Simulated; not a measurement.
The parent structure is Pt in the fcc (Cu type) structure (space group Fm-3m, No. 225; a = 3.972 Å; relaxed with 0.1 eV smearing). Axes: x, y, z lie along the cube axes.

Level of theory: PBE, spin-orbit coupling left out, earlier PAW set.

Strains are applied to the cell and any free atomic positions relax; under biaxial strain the out-of-plane vector relaxes too; under stress the whole cell relaxes.

One change was made to it. Results:

The energy grows by 16 meV/atom; the shortest interatomic distance drops by 0.133 bohr (5.307 bohr → 5.174 bohr).

Name the change that was made.
A. biaxial strain −1.46 %, plane normal [001], relaxed out of plane
B. biaxial strain −2.26 %, plane normal [110], relaxed out of plane
C. biaxial strain −2.51 %, plane normal [001], relaxed out of plane
D. isotropic strain +1.49 %
E. uniaxial stress, 0.5 GPa tension along x

C, biaxial strain −2.51 %, plane normal [001], relaxed out of plane. For comparison, the energy relative to the base in the other runs: biaxial strain −1.46 %, plane normal [001], relaxed out of plane gives +5.0 meV/atom; uniaxial stress, 0.5 GPa tension along x gives +0.1 meV/atom; isotropic strain +1.49 % gives +23 meV/atom; biaxial strain −2.26 %, plane normal [110], relaxed out of plane gives +12 meV/atom.

Beyond what the load breaks, stability against distortions was not tested. The final runs are not spin-polarised. Pt lies near a magnetic instability that expansion can trigger; it was not tested.
